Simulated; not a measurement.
## PtS: energy against strain

PtS (P4_2/mmc, 18.318 Å³/atom and stress up to 0.01 GPa in the relaxed cell, c along z) under a strain ε along c (axis z), the other axes held. PBEsol in a plane-wave DFT program (PAW, default set), 420 eV, 10×10×6 Γ-centred mesh, Fermi-Dirac smearing 0.05 eV; ions are relaxed, or left where forces stay under 0.02 eV/Å, within the symmetry of each cell.

Here s stands for strain and y for E less E0.

| strain (%) | E less E0 (meV/atom) |
|---|---|
| -1.20 | 2.74 |
| -0.60 | 0.68 |
| 0.00 | 0.00 |
| 0.60 | 0.67 |
| 1.20 | 2.64 |
| 3.00 | ? |

The 5 complete rows are fitted with a parabola, y against s. Least squares gives y = 0.002 - 0.0350·s + 1.8671·s². Residuals (row less fit): 0.007, -0.015, -0.002, 0.017, -0.009; standard error 0.018 (degrees of freedom: 2). Twice the quadratic coefficient over the volume, 2 × 1.8671 meV × 10⁴ × 0.1602 / 18.318 Å³, is the elastic constant C33 = 327 ± 2 GPa (± standard error of the fit, which holds the terms cut off).

Question: Estimate the missing y (s = 3.00); what did the run itself give?

Answer: y = 0.002 - 0.0350 × 3.0 + 1.8671 × 3.0² = 16.701 meV/atom. The calculation gives 15.98 meV/atom, 0.721 meV/atom below the prediction (4.5 % of the range of y in the table). The row lies outside the fitted rows, so this is an extrapolation. From the scatter of the fitted rows alone, a prediction at this place has a standard error of 0.116 meV/atom, so the miss is 6.2 times that.

A polynomial of degree 3 through the 10 other runs of the series gives 15.98 there, so most of the miss is curvature that the fit leaves out. The start is a measured cell from the literature; how it stands against other phases or cation orders wasn't checked. Spin-orbit coupling is left out, which can shift these values for the heavy elements here. Rows are the converged runs of the series near zero and its far end; series whose fitted rows scatter by over a few per cent of the range, as at a crossing or softening among them, aren't shown in this form, nor equations of state whose B0' disagrees with the runs' pressures. Most that stay on the fit to the last digits aren't either.
